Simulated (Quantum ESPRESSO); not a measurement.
Short convergence ladders for CaC2 (R3m, 3 atoms in the cell)

```
CaC2
1.0
    1.93468     1.11699     3.93410
   -1.93468     1.11699     3.93410
    0.00000    -2.23397     3.93410
Ca C
1 2
Direct
  0.00424   0.00424   0.00424
  0.55291   0.55291   0.55291
  0.44709   0.44709   0.44709
```

Base method: PBEsol, PseudoDojo standard norm-conserving (PBESOL) pseudopotentials (plane waves; Quantum ESPRESSO 7.5).

Base settings: ecutwfc = 85 Ry; occupations = smearing; smearing = fermi-dirac; degauss = 0.0036749 Ry; potentials = {Ca: Ca.upf, C: C.upf}; K_POINTS = automatic 3 3 3 0 0 0; conv_thr = 1e-08 Ry; mixing_beta = 0.5.

The count of work is k-points × plane waves × bands × iterations; it is no time. Core times come from one kind of shared machine, to one figure; runs under 30 s give none.

**The cutoff for the base's potential files**

The second cell is the first with its lattice scaled by 0.98.

The mesh stays at the base's, so the ladder's end is converged at best in this setting alone.

Only quantities that move along the ladder and can be compared are tabulated; the gap is left out on so coarse a mesh.

| ecutwfc | free energy less the last step's (meV/atom) | energy of the compressed cell less the first (meV/atom) | pressure (GPa) | largest difference of a force vector from the last step's (eV/Å) | count of work / last |
|---|---|---|---|---|---|
| 38 Ry | 587.45 | 19.71 | -17.26 | 0.158 | 0.11 |
| 59 Ry | 35.67 | 11.46 | -2.98 | 0.096 | 0.20 |
| 72 Ry | 3.75 | 11.21 | -1.36 | 0.002 | 0.28 |
| 128 Ry | 0.07 | 11.09 | -1.04 | 0.000 | 0.73 |
| 170 Ry | 0.00 | 11.08 | -1.04 | 0.000 | 1.0 |

Coarsest ecutwfc that holds the free energy within 2 meV/atom of the last step, with all finer ones: 128 Ry; the step before is off by 3.8 meV/atom.

Coarsest ecutwfc that holds the pressure within 0.1 GPa of the last step, with all finer ones: 128 Ry; the step before is off by 0.31 GPa.

Coarsest ecutwfc that holds the energy of the compressed cell less the first within 0.5 meV/atom of the last step, with all finer ones: 59 Ry, at 0.20 of the last step's count of work; the step before is off by 8.6 meV/atom.

The energy difference between the two cells stays within 1 meV/atom of the last step's from 59 Ry on, the total only from 128 Ry on: much of the error is common to both cells and cancels.

At the lowest cutoff the pressure lies 16.2 GPa under the last step's, the usual sign of Pulay stress in an incomplete plane-wave basis.

**The cutoff for other potential files**

Level: DFT, PBEsol, plane waves, GBRV 1.5 ultrasoft (PBESOL) pseudopotentials.

In this ladder: pseudopotentials = {Ca: ca_pbesol_v1.uspp.F.UPF, C: c_pbesol_v1.2.uspp.F.UPF}. Moved along: ecutrho.

The second cell is the first with its lattice scaled by 0.98.

The mesh stays at the base's, so the ladder's end is converged at best in this setting alone.

Only quantities that move along the ladder and can be compared are tabulated; the gap is left out on so coarse a mesh.

| ecutwfc | free energy less the last step's (meV/atom) | energy of the compressed cell less the first (meV/atom) | pressure (GPa) | largest difference of a force vector from the last step's (eV/Å) | count of work / last |
|---|---|---|---|---|---|
| 18 Ry | 332.19 | 10.89 | -17.09 | 0.126 | 0.11 |
| 22 Ry | 55.26 | 12.11 | -4.24 | 0.080 | 0.15 |
| 28 Ry | 10.74 | 12.41 | -1.00 | 0.023 | 0.21 |
| 34 Ry | 9.08 | 12.37 | -0.95 | 0.017 | 0.28 |
| 40 Ry | 6.22 | 12.29 | -1.02 | 0.010 | 0.35 |
| 48 Ry | 3.07 | 12.27 | -0.95 | 0.009 | 0.46 |
| 60 Ry | 2.44 | 12.26 | -0.91 | 0.007 | 0.65 |
| 80 Ry | 0.00 | 12.19 | -0.94 | 0.000 | 1.0 |

Coarsest ecutwfc that holds the pressure within 0.5 GPa of the last step, with all finer ones: 28 Ry, at 0.21 of the last step's count of work; the step before is off by 3.3 GPa.

Coarsest ecutwfc that holds the energy of the compressed cell less the first within 1 meV/atom of the last step, with all finer ones: 22 Ry, at 0.15 of the last step's count of work; the step before is off by 1.3 meV/atom.

At the lowest cutoff the pressure lies 16.2 GPa under the last step's, the usual sign of Pulay stress in an incomplete plane-wave basis.

**The relaxed cell against the cutoff**

On CaC₂ (R-3m, 3 atoms in the cell): atoms on their sites.

In this ladder: calculation = vc-relax; tprnfor = default; tstress = default.

The mesh stays at the base's, so the ladder's end is converged at best in this setting alone.

Only quantities that move along the ladder and can be compared are tabulated; the gap is left out on so coarse a mesh.

| ecutwfc | relaxed volume (Å³/atom) | relaxation steps | core time / last (rough) |
|---|---|---|---|
| 42 Ry | 14.649 | 9 | – |
| 51 Ry | 15.556 | 8 | 0.2 |
| 59 Ry | 16.071 | 8 | 0.3 |
| 72 Ry | 16.417 | 7 | 0.3 |
| 85 Ry | 16.474 | 5 | 0.5 |
| 102 Ry | 16.478 | 4 | 0.6 |
| 128 Ry | 16.478 | 4 | 0.8 |
| 170 Ry | 16.478 | 4 | 1 |

Coarsest ecutwfc that holds the relaxed volume within 0.016 Å³/atom of the last step, with all finer ones: 85 Ry; the step before is off by 0.061 Å³/atom.

At the lowest cutoff the cell relaxes to a volume 11 % smaller than at the highest.

On the base run: the starting cell comes from a database of computed structures (which also holds hypothetical and non-ambient phases and stackings), without a prior relaxation at this level. Its lattice was rescaled by up to half a per cent. One atom was moved a little off its site on purpose.
